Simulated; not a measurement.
Structures of equal composition on the (111)A surface of zinc-blende InP (In plane on top): 2x2 Al adatom at H3; 2x2 Al adatom at T4. The slabs share one bottom face, and each structure is named by its start. These are constructed structures in small cells; real faces may alloy, dewet or reconstruct in larger ones, and not all known structures of the face are among them. Slabs of about 15 Å with all that they carry, Fermi-Dirac smearing of 0.025 eV. Bottom of the slabs: H caps. Relaxed from the named starts with such symmetry as they have, on meshes of like density; energies extrapolated to zero smearing; no spin-orbit coupling, no U. Spin-polarised runs, if any, are marked in brackets, and their order is one that fits the cell; the others ran without spin.

Host crystal: zinc-blende InP, with a band gap (PBE, scalar-relativistic without spin-orbit coupling).

Calculation: r2SCAN, at the PBE geometry (plane waves to 500 eV, PAW).

Q: Rank these by energy per 1x1 cell (lowest first), as r2SCAN, at the PBE geometry gives it.

A: 2x2 Al adatom at T4 (0.000 eV, gap 0.41 eV on the mesh), 2x2 Al adatom at H3 (0.048 eV, gap 0.59 eV on the mesh)
